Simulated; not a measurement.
α-quartz-type GeO2 (metastable phase) was calculated with PBE-D4 (plane waves, PAW).

The input as run:

Input:
```yaml
crystal:
  lattice:
    - [2.5176034294, -4.360617053, 0.0]
    - [2.5176034294, 4.360617053, 0.0]
    - [0.0, 0.0, 5.7868672211]
  atoms:
    - { symbol: Ge, position: [0.0, 0.4480163412, 0.3333333333] }
    - { symbol: Ge, position: [0.5519836588, 0.5519836588, 0.0] }
    - { symbol: Ge, position: [0.4480163412, 0.0, 0.6666666667] }
    - { symbol: O, position: [0.308179681, 0.3905737983, 0.2471958851] }
    - { symbol: O, position: [0.6094262017, 0.9176058828, 0.9138625518] }
    - { symbol: O, position: [0.691820319, 0.0823941172, 0.4194707815] }
    - { symbol: O, position: [0.9176058828, 0.6094262017, 0.0861374482] }
    - { symbol: O, position: [0.3905737983, 0.308179681, 0.7528041149] }
    - { symbol: O, position: [0.0823941172, 0.691820319, 0.5805292185] }
basis:
  ecutwfc: 520
  ecutrho_ratio: 4
  xc_grid: 2
kpoints:
  mp_grid: { grid: [12, 12, 6] }
hamiltonian:
  xc: pbe
  dispersion: d4
  pseudopotentials: { kind: paw }
scf:
  occupations: { method: fermi_dirac, width: 0.01 }
output:
  forces: true
  stress: true
  eigenvalues: true
relax:
  f_tol: 0.004
  escape_saddle: false
  max_steps: 80
  cell: { stress_tol: 0.02, fix: [volume] }
```

Excerpt of the program's output:

```
Relaxation: its limit of steps is 80 (relax.max_steps)
Crystal: 9 atoms, lattice volume = 127.060 Å³
Basis set: ecut = 520 eV, 3417 PW (Γ), exchange–correlation on 80×80×90 points (8 copies of the dense FFT grid, shifted against one another)
Bands: 48, of which v1, the nominal top of the filled ones, is band 39 counted from 1 (38 counted from 0)
Symmetry: 6 space group operations
Space group: P3221 (ITA 154), of the structure as read, at distance tolerance 5.0e-5 Å
k-points: 100 of 864 (time reversal used)
Functional: x = pbe(κ = 0.804, μ = 0.2195149727645171), c = pbe(β = 0.06672455060314922)
SCF iter   1: F=—  HF=-16290.609369 eV  |F-HF|=—  |Δ(HF+E_count)|=         —  Δρ=1.69e-3  dr2=8.41e-4
SCF iter   2: F=—  HF=-16290.610449 eV  |F-HF|=—  |Δ(HF+E_count)|=   1.08e-3  Δρ=8.47e-4  dr2=2.48e-4
  ...
SCF 1 converged in 6 iterations: F = -16290.611062 eV  dr2 = 2.71e-8
Crystal: 9 atoms, lattice volume = 127.060 Å³
Initial density: handed on by an earlier stage of this run
SCF 2 converged in 6 iterations: F = -16290.650583 eV  dr2 = 4.93e-7
  ...
Crystal: 9 atoms, lattice volume = 127.060 Å³
SCF 4 converged in 5 iterations: F = -16290.672877 eV  dr2 = 1.69e-7
Crystal: 9 atoms, lattice volume = 127.060 Å³
SCF 5 converged in 7 iterations: F = -16290.672891 eV  dr2 = 4.74e-12
Crystal: 9 atoms, lattice volume = 127.060 Å³
SCF iter   4: F=—  HF=-16290.672894 eV  |F-HF|=—  |Δ(HF+E_count)|=   1.10e-8  Δρ=1.98e-7  dr2=1.29e-11
SCF iter   5: F=-16290.672894 eV  HF=-16290.672894 eV  |F-HF|=1.82e-11  |Δ(HF+E_count)|=  2.42e-10  Δρ=6.54e-8  dr2=2.37e-12
SCF 6 converged in 5 iterations: F = -16290.672894 eV  dr2 = 2.37e-12
SCF converged after 5 iterations
Free energy (F): -16290.672894 eV
Internal energy: -16290.672894 eV  (E = F + TS)
E sigma→0 (E₀):  -16290.672894 eV
Fermi energy:    5.007511 eV
--- Forces (eV/Å), atoms counted from 1 ---
  atom   1  Ge    -0.00075486    -0.00130746    -0.00000000
  atom   2  Ge     0.00150972     0.00000000     0.00000000
  atom   3  Ge    -0.00075486     0.00130746    -0.00000000
  atom   4  O     -0.00100410    -0.00024215    -0.00120720
  atom   5  O      0.00071176    -0.00074850    -0.00120720
  atom   6  O      0.00029234    -0.00099065     0.00120720
  atom   7  O      0.00071176     0.00074850     0.00120720
  atom   8  O     -0.00100410     0.00024215     0.00120720
  atom   9  O      0.00029234     0.00099065    -0.00120720
--- Stress (GPa, compression-positive) ---
       -1.432329      -0.000000       0.000000
       -0.000000      -1.432329      -0.000000
        0.000000      -0.000000      -1.437071
  P = ⅓ Tr σ = -1.4339 GPa (-14.339 kbar)
```

The cell is one volume of an energy–volume scan, off the minimum.
